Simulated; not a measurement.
## Step by step: formation energy of the neutral H_i in TiN (rock salt, Fm-3m)

This concerns the formation energy of the neutral H_i in TiN (rock salt, Fm-3m). Reaction: 108 TiN (rock salt) + 1/2 H2 (gas) → cell A.

A: a supercell of 216 sites of TiN (rock salt, Fm-3m) with H off the lattice sites (4 Ti at 1.80 Å and 4 N at 1.96 Å); partly filled levels (a metallic host or states in the gap) with PBE; an odd number of electrons; spin state with PBE: no moments.

Setting: static, neutral cells (PAW) whose structures rest at the PBE level. The program runs with its default PAW set. Other levels take these structures. The lattices are those relaxed with PBE, so at other levels the solids can be strained. Larger cells are relaxed from a start prepared with the learned potential CHGNet, on a coarser mesh till forces fall under 0.03 eV/Å, which some starts already meet. A dispersion term (D3(BJ), or D4 for r2SCAN) was computed beside these levels and is taken off wherever the name lacks it. Mesh and cell size may move defect energies by 0.1 eV or more. The value holds for the reservoirs listed; other chemical potentials shift it. Cell A has symmetry P-43m and got no random move, so less symmetric positions, which may lie lower, weren't tried.

Total energies of the cells in eV, at zero smearing width. They compare only within one column; the weights balance every element.

| cell | atoms | weight | r2SCAN |
|---|---|---|---|
| A: TiN:H_i | 217 | +1 | -312464.56138 |
| TiN (rock salt) | 216 | −1 | -312450.94082 |
| H2 (gas) | 2 | −1/2 | -31.88989 |

r2SCAN: (-312464.56138) − (-312450.94082) − 1/2 × (-31.88989) = 2.324 eV.
